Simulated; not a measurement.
tetragonal BaTiO3 (1 0 0) on germanium (0 0 1) (film strained to the substrate, faces as cut)

A periodic stack without vacuum, tetragonal BaTiO3 (1 0 0) on germanium (0 0 1) (film strained to the substrate, faces as cut): substrate slab Ge12, film Ba2Ti3O8, surface cells [[1, 0], [1, 1]] and [[0, 1], [-1, 0]], film strained by -3.1 and +2.2 %, faces Ge/Ge and OTi/OTi as cut (like faces can put a slab off its formula).

The start was prepared with a machine-learned potential, and the result is one local minimum, with the in-plane cell held and forces under 0.04 eV/Å; the film can end far from its bulk form.

The numbers are results of PBE (plane waves to 420 eV, PAW), not measurements. Spin–orbit coupling is left out; PBE gaps are too small against experiment. Its k-point mesh 6×6×1, Fermi–Dirac width 0.05 eV.

- interface area = 16.6 Å²
- period = 26.84 Å
- gaps between the outermost planes at the two interfaces = 1.90 and 1.85 Å
- Ge–Ti contacts across the interfaces within 1.22 times the sum of covalent radii = 6, mean 2.98 Å
- Ba–Ge contacts across the interfaces within 1.22 times the sum of covalent radii = 2, mean 4.00 Å
- Ge–O contacts across the interfaces within 1.22 times the sum of covalent radii = 2, mean 2.09 Å
- spin-polarised check at this geometry = falls back to no moment

```xyz
25
Lattice="4.0729 0.0001 0.0247 0.0001 4.0729 -0.0306 -0.1631 -1.9166 26.8597" Properties=species:S:1:pos:R:3 pbc="T T T"
Ge     0.1626     0.4189     2.0113
Ge     2.2040    -0.8686     0.9950
Ge     2.1777     2.3871     4.9354
Ge     0.1497     2.4535     3.4708
Ge     0.1242     0.3857     7.8182
Ge     2.1693     0.3618     6.3856
Ge     2.1429     2.4272    10.6978
Ge     0.1153     2.4337     9.2402
Ge     0.0882     0.4977    13.5883
Ge     2.1339     0.4031    12.1494
Ge     2.1125     1.2624    16.0647
Ge     0.0829     2.5655    15.0600
Ba     2.1032     0.1858    19.9527
Ti     0.0644     2.1372    18.0244
O      2.0983     2.2235    17.9534
O      0.0377     2.3225    19.9475
O      0.0647     0.3288    18.0130
Ba     2.0831     0.2694    23.9918
Ti     0.1317    -1.8854    21.9940
O      2.0013    -1.7655    21.9988
O      0.0129    -1.7692    23.9936
O      0.0114     0.3288    21.9682
Ti     0.0181    -1.6009    25.9507
O      2.0505    -1.8809    25.9950
O      0.0172     0.1748    25.9646
```
